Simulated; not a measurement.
**What biaxial strain −1.66 %, plane normal [111], relaxed out of plane does to GaAg**

The parent structure is GaAg in the CsCl type structure (space group Pm-3m, No. 221; a = 3.232 Å; relaxed with 0.1 eV smearing). Axes: x, y, z lie along the cube axes.

Modification: biaxial strain −1.66 %, plane normal [111], relaxed out of plane (Cartesian); in-plane vectors clamped, the third vector and the atoms free.

Computed with PBEsol (plane waves to 420 eV, PAW, no spin-orbit coupling). Γ-centred 18×18×18 mesh, Fermi–Dirac width 0.1 eV.

Volume per atom: 16.87 Å³ (base 16.88 Å³)
Energy relative to the base (free energy F): +0.3 meV/atom
Pressure (mean of the normal stresses, compression positive): 0.1 GPa (base 0.0 GPa)
Band gap: zero (base zero)
Out-of-plane strain: +3.40 %
Ratio −ε⊥/ε∥: 2.05
Mean in-plane stress (compression positive): +0.2 GPa

Final structure (turned so that z lies along the plane normal):

```
GaAg
1.0
    4.49449     0.00000     0.00000
    2.24724     3.89234     0.00000
    2.24724    -1.29745     1.92919
Ga Ag
1 1
Direct
  0.00000   0.50000   0.50000
  0.00000   0.00000   0.00000
```

Stability against distortions was not tested.

The program is a code for electronic structure.
